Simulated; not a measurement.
A15 V3Si (cubic form, which distorts at low temperature), treated with r²SCAN (PAW).

Numerical settings: plane-wave cutoff 560 eV, 12×12×12 k mesh, Fermi–Dirac smearing 0.05 eV, no spin polarisation, scalar-relativistic PAW data made under PBE.

Energies at three volumes about the minimum:

| V (Å³/atom) | E − E_lowest (meV/atom) |
|---|---|
| 12.538 | 3.41 |
| 12.794 | 0.00 |
| 13.050 | 3.13 |

### Question
Fit a parabola by hand: where is the minimum, what lattice constant follows, and what is the bulk modulus?

### Answer
Slopes: (0.00 − 3.41)/(12.794 − 12.538) = -13.320 and (3.13 − 0.00)/(13.050 − 12.794) = 12.227 meV/Å³. Curvature E″ = 2 × (12.227 − (-13.320))/(13.050 − 12.538) = 99.793 meV/Å⁶. From the middle of the first interval, the slope vanishes at V0 = 12.6660 − (-13.320)/99.793 = 12.799 Å³/atom. B = V0 E″ = 12.799 × 99.793 meV/Å³ × 0.1602 GPa per meV/Å³ = 205 GPa. With 8 atoms in the cube, a = (8 × 12.799)^(1/3) = 4.678 Å. The full Birch–Murnaghan fit to all volumes gives V0 = 12.795 Å³/atom and B0 = 205 GPa.

Measured, for comparison: bulk modulus 171 GPa (300 K, no zero-point or thermal correction, our sources range from 171 to 176; as tabulated in Lu and Klein (1997), arXiv:cond-mat/9704251); lattice constant a 4.724 Å (temperature not stated, no zero-point or thermal correction; as tabulated in Zeng et al. (2023), arXiv:2309.11055). Computed (rounded) less measured: bulk modulus +20 % (+16 % to +20 % over the range).

Note: symmetry holds this phase in the static calculation, where it need not be a minimum.

The program is an electronic-structure code.
